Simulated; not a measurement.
A 64-atom cell of N vacancy + 1 H in zinc-blende BN, charge +1, off equilibrium (a step of a relaxation). Computed with PBE, PAW (plane waves to 420 eV). 2×2×2 shifted k-points, spin-polarised from a moment of 1 μB. The relaxation began from the geometry relaxed at the charge before, with small random moves. Other starts of this defect can end lower.

```
64
Lattice="7.250 0.000 0.000 0.000 0.000 -7.250 0.000 7.250 0.000" Properties=species:S:1:pos:R:3 pbc="T T T"
B     -0.006    -0.002    -0.015
B     -0.058     1.749    -1.899
B      1.915     1.682     0.100
B      1.818     0.003    -1.830
N      0.918     0.907    -2.731
N      2.703     0.910    -0.908
N      2.702     2.727    -2.722
B     -0.117     3.752     0.131
B      0.015     5.447    -1.825
B      1.811     5.436    -0.031
B      1.904     3.733    -1.929
N      0.902     6.338    -0.911
N      0.892     4.519    -2.711
N      2.700     4.526    -0.903
N      2.723     6.350    -2.710
B     -0.010    -0.003    -3.653
B      0.006     1.823    -5.437
B      1.793     1.811    -3.626
B      1.827    -0.029    -5.430
N      0.911     2.713    -4.528
N      0.902     0.907    -6.370
N      2.727     0.910    -4.534
N      2.713     2.720    -6.350
B      0.008     3.618    -3.625
B     -0.010     5.444    -5.452
B      1.827     5.454    -3.661
B      1.810     3.610    -5.446
N      0.915     6.343    -4.542
N      0.890     4.520    -6.350
N      2.722     4.534    -4.533
N      2.715     6.335    -6.346
B      3.639    -0.025     0.004
B      3.641     1.804    -1.813
B      5.441     1.813    -0.023
B      5.433    -0.005    -1.828
N      4.529     2.727    -0.898
N      4.529     0.903    -2.707
N      6.347     0.900    -0.905
N      6.343     2.696    -2.726
B      3.632     3.604    -0.011
B      3.625     5.455    -1.834
B      5.411     5.462     0.017
B      5.422     3.625    -1.794
N      4.527     6.340    -0.896
N      4.536     4.530    -2.712
N      6.350     4.498    -0.904
N      6.343     6.338    -2.716
B      3.631     0.004    -3.626
B      3.631     1.802    -5.413
B      5.445     1.800    -3.636
B      5.441    -0.004    -5.440
N      4.528     2.722    -4.536
N      4.543     0.906    -6.341
N      6.340     0.902    -4.527
N      6.361     2.727    -6.358
B      3.634     3.634    -3.651
B      3.623     5.435    -5.440
B      5.440     5.432    -3.620
B      5.414     3.632    -5.418
N      4.533     6.345    -4.530
N      4.522     4.530    -6.338
N      6.339     4.528    -4.531
N      6.351     6.346    -6.350
H      0.802     2.577    -1.081
```

Q: Which atoms (counted from 1) feel the largest forces, and how much energy is released by the end of this relaxation?

A: 
```csv
atom,Fx,Fy,Fz,size (eV/Å)
B3,0.34,1.08,0.52,1.25
H64,-0.62,-0.58,-0.63,1.06
N46,0.04,0.97,-0.13,0.98
B2,0.46,0.13,0.75,0.89
B43,0.52,-0.40,-0.55,0.86
```
Relaxation lowers the energy by 0.52 eV.
